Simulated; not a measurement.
Band offset of AlAs/ZnS (10-10) on ZnS by the potential line-up, from a (10-10) superlattice of 4 layers of AlAs and 4 of ZnS (both in the wurtzite type), in-plane lattice that of ZnS; the cell holds Al8As8Zn8S8 (AlAs and ZnS held in this type, which need not be the stable form). Offsets are the edge of ZnS less that of AlAs.

Methods: PBE (plane waves to 420 eV, PAW); HSE06 (plane waves to 420 eV, PAW). Geometries and values that name no level are of the first. No spin–orbit coupling; PBE gaps are too small against experiment. Its k-point mesh 6×4×1, Fermi–Dirac width 0.01 eV. HSE06 ran on meshes of its own (5×3×3); its edges and gaps are taken over the mesh and over extra points off it, mostly where PBE has its edges.

```csv
quantity (eV),AlAs,ZnS
valence edge over the bulk's mean potential (HSE06),1.315,1.475
conduction edge over the same (HSE06),3.000,4.767
```

In the superlattice the mean electrostatic potential energy in ZnS lies -1.727 eV against that in AlAs (PBE).

Task: Work out the offsets.

Result: Valence: 1.475 − (1.315) + (-1.727) = -1.57 eV. Conduction: 4.767 − (3.000) + (-1.727) = +0.04 eV.
